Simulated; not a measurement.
```xyz
32
Lattice="-5.7313 5.7300 5.7313 5.7303 -5.7300 5.7303 5.7313 5.7300 -5.7313" Properties=species:S:1:pos:R:3 pbc="T T T"
Ga     5.7311     2.8654    -2.8660
Al     5.7334    -0.0010     0.0021
Al     5.7300    -2.8664     2.8645
Al     2.8668     5.7307    -2.8645
Al     0.0009     0.0001    -0.0019
Ga     2.8653     2.8654    -0.0002
Al     2.8671     0.0001     2.8642
Al     5.7309     2.8635     2.8655
Al     2.8655    -2.8664     5.7309
Al    -0.0019     5.7301     0.0009
Al    -0.0011     2.8665     2.8662
Al     2.8642     5.7301     2.8671
Al    -0.0017     0.0007     5.7296
Al     2.8645     2.8635     5.7300
Al    -2.8682     5.7289     2.8630
Al    -2.8650     2.8665     5.7302
As     1.4373    -1.4276     4.3027
As     7.1637     1.4328     1.4325
As     1.4279     4.3023    -1.4375
As    -1.4331     1.4327     4.2982
As     1.4270     1.4279     1.4382
As     4.3027     4.3023     1.4373
As     4.2977     1.4328     4.2977
As    -4.2985     4.2976     4.2984
As    -1.4329     4.2976     1.4327
As     1.4382     7.1579     1.4270
As     1.4324     4.2976     4.2980
As     4.2977    -4.2972     4.2977
As     1.4317     1.4328     7.1630
As     4.2937     4.3023    -4.3034
As     4.2982     1.4224    -1.4331
As     4.2980    -1.4324     1.4324
```

The mixing enthalpy is taken against the end members in the zinc blende type, relaxed in the same cell and mesh.

All values below come from PBE (plane waves to 420 eV, PAW). No spin–orbit coupling; PBE gaps are too small against experiment. Its k-point mesh 3×3×3, Fermi–Dirac width 0.01 eV.

Q: Give the composition and order of this alloy cell, and its volume, bond lengths, mixing enthalpy and gap.

A: A 32-atom cell of (Al,Ga)As started in the zinc blende structure, site fractions Al 0.875, Ga 0.125, short-range order -0.05 in the first shell of the mixed sites (0 is random, a negative value favours unlike neighbours), space group Fmm2 at the end, an ordered arrangement that its symmetry holds.
- volume per atom = 23.52 Å³
- Al–As bonds = 2.480 Å on average, from 2.479 to 2.482 (56)
- As–Ga bonds = 2.489 Å on average, from 2.488 to 2.491 (8)
- mixing enthalpy per site of the mixed sublattice = 3 meV
- departure of the mean lattice parameter from Vegard's line = under 0.15 %, inside the noise of the relaxations
- PBE gap over the mesh and listed points off it = 1.51 eV
